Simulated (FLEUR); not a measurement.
Worked example: self-consistent single point of a sheet of TiTe₂ (3 atoms in the cell) in FLEUR.

Computed with PBE, all-electron FLAPW (FLEUR), scalar-relativistic valence run with FLEUR.

The change in words: atoms moved at random. Reference geometry:
```yaml
crystal:
  lattice:
    - [3.87702, 0.00000, 0.00000]
    - [-1.93851, 3.35759, 0.00000]
    - [0.00000, 0.00000, 17.17063]
  atoms:
    - { symbol: Ti, position: [0.00000, 0.00000, 0.50000] }
    - { symbol: Te, position: [0.33333, 0.66667, 0.59233] }
    - { symbol: Te, position: [0.66667, 0.33333, 0.40767] }
```

Reference input (self-consistent single point, DFT, PBE, all-electron FLAPW (FLEUR), scalar-relativistic valence): Kmax = 4.2 1/bohr; GmaxXC = 16.8 1/bohr; xcFunctional = pbe; jspins = 1; l_soc = F; mode = gauss; fermiSmearingEnergy = 0.00367493 Htr; mesh (inpgen div1-3) = 5 5 1; inpgen gamma flag = false; Gmax = 16.8 1/bohr; numbands = 0; maxIterBroyd = 40. This run's input differs from it in these lines:

```diff
@@ -10,5 +10,5 @@
 3
-22 0.0000000000 0.0000000000 0.5000000000
-52 0.3333333333 0.6666666667 0.5923270000
-52 0.6666666667 0.3333333333 0.4076730000
+22 0.0024600000 -0.0020670000 0.5029480000
+52 0.3177570000 0.6713910000 0.5922440000
+52 0.6797830000 0.3306770000 0.4048080000
 
@@ -79,3 +79,3 @@
       <atomGroup species="Titanium (Ti)">
-         <relPos label="                   1">.0000000000 .0000000000 1.000/2.000</relPos>
+         <relPos label="                   1">.0024600000 -.0020670000 -.4970520000</relPos>
          <force calculate="T" relaxXYZ="TTT"/>
@@ -83,4 +83,7 @@
       <atomGroup species="Tellurium (Te)">
-         <relPos label="                   2">1.000/3.000 -1.000/3.000 -.4076730000</relPos>
-         <relPos label="                   3">-1.000/3.000 1.000/3.000 .4076730000</relPos>
+         <relPos label="                   2">.3177570000 -.3286090000 -.4077560000</relPos>
+         <force calculate="T" relaxXYZ="TTT"/>
+      </atomGroup>
+      <atomGroup species="Tellurium (Te)">
+         <relPos label="                   3">-.3202170000 .3306770000 .4048080000</relPos>
          <force calculate="T" relaxXYZ="TTT"/>
```

Log, with long lists cut:

```
 Iteration:     1   Distance:       3.70426088 me/bohr^3
 Iteration:     2   Distance:       3.45251124 me/bohr^3
 Iteration:     3   Distance:       2.77559887 me/bohr^3
 Iteration:     4   Distance:       1.53159212 me/bohr^3
 Iteration:     5   Distance:       1.38561612 me/bohr^3
   [... 12 lines left out ...]
 Iteration:    18   Distance:       0.00001580 me/bohr^3
 Iteration:    19   Distance:       0.00001433 me/bohr^3
 Iteration:    20   Distance:       0.00001024 me/bohr^3
 Iteration:    21   Distance:       0.00000091 me/bohr^3
 Reset of history
 Run finished successfully
 Stop message:
   Structural relaxation: new displacements generated

[file out, last iteration]
             iter=     22
[...]
          total density-effective poten   -2.4022632300E+04
          total charge density-energy d   -3.9455900790E+02
 Updated energy parameters for spin:           1
[...]
 fermi energy and band-weighting factors:
    0.282497    0.287184

[...]
FERMIE:
          first approx. to ef    (T=0)  :  -0.016113 htr   (energy of the highest occ. eigenvalue)
          number of occ. states  (T=0)  :        285
          first approx. to seigv (T=0)  : -41.734405 htr
          sum of weights of occ. states :  22.000000
          sum of semicore charge        :   0.000000 e
          fermi energy=  -0.01600 har   work function=   0.43526 ev
   [... lines left out ...]
          total moment                 =     0.00000
 Direct bandgap for spin            1 :    3.0578401693968964E-002  Htr
 ---->    free energy=                    -14447.7073687410 htr
   [... lines left out ...]
 TOTAL FORCE FOR ATOM TYPE=  1  X=  0.026   Y= -0.013   Z=-16.128
                       FX_TOT=-0.004495 FY_TOT= 0.002009 FZ_TOT=-0.013585
 TOTAL FORCE FOR ATOM TYPE=  2  X=  3.532   Y= -2.085   Z=-13.231
                       FX_TOT= 0.008989 FY_TOT=-0.002770 FZ_TOT= 0.020856
 TOTAL FORCE FOR ATOM TYPE=  3  X= -3.557   Y=  2.098   Z= 13.135
                       FX_TOT=-0.004494 FY_TOT= 0.000761 FZ_TOT=-0.007267
```

The run converged in 21 iterations. FLEUR gives forces in its relaxation mode, with a further iteration, so its stop message speaks of a relaxation. Against the reference run the total energy goes up by 3.7 meV/atom and the largest force goes from 0.910 to 1.177 eV/Å.

The starting cell was generated: these elements placed on a structure prototype, without a prior relaxation; it need not be a known phase or ordering of this composition. Its lattice was rescaled in the plane by a random factor within 2.5 % of one. For this run, on top of that: atoms moved at random. Spin-orbit coupling is off. Spin polarisation is off, so a magnetic state, if there is one, cannot be reached. Values depend on the basis (sphere radii, cutoffs, local orbitals), which need not be converged. Forces in this geometry exceed 1 eV/Å. The log's line on a gap gives a spacing of levels on this mesh, which the program prints for metals too.

Cost on one core of a shared machine: roughly 20 min.
